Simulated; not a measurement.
The slab is Cu(111), 3x3 cell, 3 layers, lowest layer fixed; cell 7.6 x 7.6 Å at 60°; about 4 Å thick over the host's atoms, 9 atoms held. The numbers are results of PBE-D3(BJ) (plane waves to 420 eV, PAW), not measurements. k mesh 4 x 4 x 1. The slab states were run without spin polarisation. No Hubbard U. A thicker slab, a larger cell or a denser mesh can move such energies by a tenth of an eV or more. All energies are electronic energies at 0 K, without vibrations. Each state was relaxed from one prepared geometry.

One F2 a cell is brought to Cu(111). Relaxed result near the molecule:

```
atom    x (Å)  y (Å)  z (Å)
------  -----  -----  -----
Cu(0)   3.749  6.564  5.142
Cu(3)   8.851  2.206  5.072
Cu(9)   6.338  6.595  5.158
Cu(15)  5.017  4.352  5.183
Cu(21)  6.278  2.155  5.150
Cu(24)  7.613  4.397  5.161
F(a0)   6.634  3.445  6.656
F(a1)   5.033  5.941  6.625
```

Q: What is the energy change on arrival against the free F2 and the slab before, and how much of it is dispersion?

A: -5.50 eV (negative: bound); the D3 term gives -0.24 eV of it. Bonds to the surface: Cu(0)-F(a1) 2.06 Å, Cu(9)-F(a1) 2.07 Å, Cu(15)-F(a1) 2.15 Å, Cu(21)-F(a0) 2.01 Å, Cu(24)-F(a0) 2.02 Å. A bond of the molecule or of the site has already stretched, broken or formed on arrival.
